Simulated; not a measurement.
We consider antifluorite K₂O, described by HSE06-D3(BJ) (plane waves, PAW).

Settings: plane-wave cutoff 460 eV, 8×8×8 k mesh, Fermi–Dirac smearing 0.01 eV, scalar-relativistic PAW data made under PBE.

The cell is scaled about its equilibrium volume:

```csv
V (Å³/atom),P (GPa),direct gap at Γ (eV),smallest gap on the k mesh (eV)
19.218,2.12,4.328,3.621
19.724,0.99,4.166,3.508
19.992,0.45,4.083,3.450
20.230,0.00,4.012,3.400
20.736,-0.86,3.867,3.296
21.294,-1.69,3.715,3.188
```

The fundamental gap (3.40 eV at the equilibrium volume, on the SCF mesh) lies elsewhere than Γ–Γ.
